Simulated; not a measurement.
## BaTiO₃ under a change: electrons 2.0×10^22 cm⁻³

Take BaTiO3 in the cubic perovskite structure (space group Pm-3m, No. 221; a = 4.019 Å) as the base.

Now apply this change: electron doping at 2.0×10^22 cm⁻³ (1.30 per cell), with a uniform compensating background at fixed cell and a 300 K Fermi–Dirac width.

All numbers come from PBE, without spin-orbit coupling. k-mesh 12×12×12 (Γ-centred); smearing 0.0259 eV (Fermi–Dirac).

Gap between the host's bands: 3.26 eV (base 1.78 eV)
Gap character: direct at Γ (base indirect, R → Γ)
Fermi level relative to the doped band's edge (positive inside the band; to 0.05 eV): +1.05 eV

Final structure:

```xyz
5
Lattice="4.0192 0.0000 0.0000 0.0000 4.0192 0.0000 0.0000 0.0000 4.0192" Properties=species:S:1:pos:R:3 pbc="T T T"
Ba     0.0000     0.0000     0.0000
Ti     2.0096     2.0096     2.0096
O      0.0000     2.0096     2.0096
O      2.0096     2.0096     0.0000
O      2.0096     0.0000     2.0096
```
Cell charge -1.29856.

Carriers are added with a uniform compensating background; total energy and stress of such cells depend on the potential's zero and are not compared. Relaxations keep the symmetry of their start, so a distortion to a lower symmetry or another phase is not found. No spin polarisation for BaTiO3.
